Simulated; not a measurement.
# WC-type MoN (1 0 0) on Si0.5Ge0.5, ordered in pairs of (001) planes (0 0 1) (film strained to the substrate, faces as cut)

A periodic stack without vacuum, WC-type MoN (1 0 0) on Si0.5Ge0.5, ordered in pairs of (001) planes (0 0 1) (film strained to the substrate, faces as cut): substrate slab Ge6Si6, film Mo8N8, surface cells [[-1, -1], [1, 0]] and [[-1, 1], [-1, -1]], film strained by -2.5 and -1.7 %, faces Si/Si and N/Mo as cut (like faces can put a slab off its formula).

The start was prepared with a machine-learned potential, and the result is one local minimum, with the in-plane cell held and forces under 0.04 eV/Å; the film can end far from its bulk form.

All values below come from PBE (plane waves to 420 eV, PAW). Spin–orbit coupling is left out; the runs are not spin-polarised; PBE gaps are too small against experiment. Its k-point mesh 8×8×1, Fermi–Dirac width 0.05 eV.

- interface area = 15.7 Å²
- period = 27.27 Å
- gaps between the outermost planes at the two interfaces = 1.35 and 1.81 Å
- Mo–Si contacts across the interfaces within 1.22 times the sum of covalent radii = 6, mean 2.69 Å
- N–Si contacts across the interfaces within 1.22 times the sum of covalent radii = 2, mean 1.89 Å
- estimate of the barrier = withheld, since the two interfaces are unlike
- slope of the mean potential energy in the substrate = -2.1 MV/cm × e

```yaml
crystal:
  lattice:
    - [3.95674, -0.00175, -0.09349]
    - [0.00050, 3.96407, -0.04408]
    - [0.66714, -1.64775, 27.28033]
  atoms:
    - { symbol: Ge, position: [0.71079, 0.04254, 0.08414] }
    - { symbol: Ge, position: [0.21046, 0.06509, 0.13813] }
    - { symbol: Ge, position: [0.71064, 0.13919, 0.28968] }
    - { symbol: Ge, position: [0.21050, 0.16606, 0.34369] }
    - { symbol: Ge, position: [0.71059, 0.24069, 0.49521] }
    - { symbol: Ge, position: [0.21056, 0.27475, 0.54994] }
    - { symbol: Si, position: [0.21069, 0.59013, 0.18955] }
    - { symbol: Si, position: [0.71043, 0.51673, 0.02989] }
    - { symbol: Si, position: [0.21066, 0.69131, 0.39501] }
    - { symbol: Si, position: [0.71058, 0.61401, 0.23837] }
    - { symbol: Si, position: [0.21453, 0.80352, 0.60486] }
    - { symbol: Si, position: [0.71053, 0.71512, 0.44388] }
    - { symbol: Mo, position: [0.95772, 0.10696, 0.68732] }
    - { symbol: Mo, position: [0.46692, 0.59260, 0.68731] }
    - { symbol: N, position: [0.97418, 0.60136, 0.65446] }
    - { symbol: N, position: [0.45018, 0.06594, 0.65464] }
    - { symbol: Mo, position: [0.21204, 0.39437, 0.77798] }
    - { symbol: Mo, position: [0.71209, 0.89499, 0.77837] }
    - { symbol: N, position: [0.21213, 0.87906, 0.74730] }
    - { symbol: N, position: [0.71231, 0.38018, 0.74879] }
    - { symbol: Mo, position: [0.45963, 0.69249, 0.87130] }
    - { symbol: Mo, position: [0.96376, 0.18916, 0.87142] }
    - { symbol: N, position: [0.46108, 0.17521, 0.83983] }
    - { symbol: N, position: [0.96241, 0.67543, 0.83984] }
    - { symbol: Mo, position: [0.71088, 0.98514, 0.96155] }
    - { symbol: Mo, position: [0.21073, 0.48604, 0.96334] }
    - { symbol: N, position: [0.71095, 0.47040, 0.93106] }
    - { symbol: N, position: [0.21130, 0.97197, 0.93490] }
```
